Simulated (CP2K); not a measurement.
CP2K run on zinc-blende AlN, a metastable phase (the stable one is wurtzite), with displaced atoms (P1, 2 atoms in the cell): self-consistent single point.

Method of the run: CP2K 2026.2 with PBE, GPW, DZVP-MOLOPT-SR-GTH basis, GTH-PBE potentials (GTH_POTENTIALS).

The change in words: atoms moved at random. Reference geometry:
```yaml
crystal:
  lattice:
    - [3.08864, 0.00000, 0.00000]
    - [1.54432, 2.67484, 0.00000]
    - [1.54432, 0.89161, 2.52186]
  atoms:
    - { symbol: Al, position: [0.00000, 0.00000, 0.00000] }
    - { symbol: N, position: [0.75000, 0.75000, 0.75000] }
```

Reference input (self-consistent single point, DFT PBE, GPW, DZVP-MOLOPT-SR-GTH basis, GTH-PBE potentials (GTH_POTENTIALS)): CUTOFF = 400 Ry; REL_CUTOFF = 50 Ry; KPOINTS/SCHEME = MONKHORST-PACK 9 9 9; XC_FUNCTIONAL = PBE; Al/BASIS_SET = DZVP-MOLOPT-SR-GTH-q3; Al/POTENTIAL = GTH-PBE-q3; N/BASIS_SET = DZVP-MOLOPT-SR-GTH-q5; N/POTENTIAL = GTH-PBE-q5; METHOD = GPW; EPS_DEFAULT = 1e-10; NGRIDS = 5; SCF_GUESS = ATOMIC. This run's input differs from it in these lines:

```diff
@@ -65,4 +65,4 @@
       SCALED
-      Al       0.00000000     0.00000000     0.00000000
-      N        0.75000000     0.75000000     0.75000000
+      Al       0.00634200    -0.00505500    -0.00288900
+      N        0.74365800     0.75505500     0.75288900
     &END COORD
```

Log, with long lists cut:

```
 SCF WAVEFUNCTION OPTIMIZATION

  Step     Update method      Time    Convergence         Total energy    Change
     1 NoMix/Diag. 0.20E+00      -     1.62727953       -12.2553735800 -1.23E+01
     2 Broy./Diag. 0.20E+00      -     0.18035749       -10.5510670445  1.70E+00
     3 Broy./Diag. 0.20E+00      -     0.18842516       -11.5819837113 -1.03E+00
     4 Broy./Diag. 0.20E+00      -     0.00634917       -12.1849395114 -6.03E-01
     5 Broy./Diag. 0.20E+00      -     0.00466283       -12.1050227107  7.99E-02
     6 Broy./Diag. 0.20E+00      -     0.00067700       -12.1188205162 -1.38E-02
   [... 2 lines left out ...]
     9 Broy./Diag. 0.20E+00      -     0.00004063       -12.1226112177 -2.01E-04
    10 Broy./Diag. 0.20E+00      -     0.00000453       -12.1227443995 -1.33E-04
    11 Broy./Diag. 0.20E+00      -     0.00000337       -12.1227379390  6.46E-06
    12 Broy./Diag. 0.20E+00      -     0.00000026       -12.1227428679 -4.93E-06
  *** SCF run converged in    12 steps ***

  Overlap energy of the core charge distribution:               0.00000000035671
  Self energy of the core charge distribution:                -30.49251467522296
  Core Hamiltonian energy:                                      8.69234268530173
  Hartree energy:                                              13.13599639015555
  Exchange-correlation energy:                                 -3.45856726844441

  Total energy:                                               -12.12274286785338

 ENERGY| Total FORCE_EVAL ( QS ) energy [hartree]            -12.122743871265273

 FORCES| Atomic forces [hartree/bohr]
 FORCES|   Atom     x               y               z               |f|
 FORCES|      1 -4.81167526E-03  9.14492068E-03  4.44477387E-03   1.12489025E-02
   [... lines left out ...]

 STRESS| Analytical stress tensor [bar]
 STRESS|                        x                   y                   z
 STRESS|      x        6.93705881776E+04  -9.35203187611E+03  -6.84713905274E+03
 STRESS|      y       -9.35203187611E+03   3.18476401709E+04   1.17884640076E+04
 STRESS|      z       -6.84713905274E+03   1.17884640076E+04   3.19822167946E+04
 STRESS| 1/3 Trace                                             4.44001483810E+04
```

The run converged in 12 iterations. Against the reference run the free energy goes up by 5.5 meV/atom, the pressure goes from 4.27 to 4.44 GPa, the largest force goes from 0.000 to 0.582 eV/Å and the gap on the mesh goes from 3.514 to 3.413 eV.

The starting cell comes from a database of computed structures (which also holds hypothetical and non-ambient phases and stackings), without a prior relaxation at this level. For this run, on top of that: atoms moved at random. Values carry the incompleteness of an atom-centred basis. With a pressure of about 4 GPa the cell is away from its equilibrium volume at this level.

Cost on one core of a shared machine: roughly 60 s.
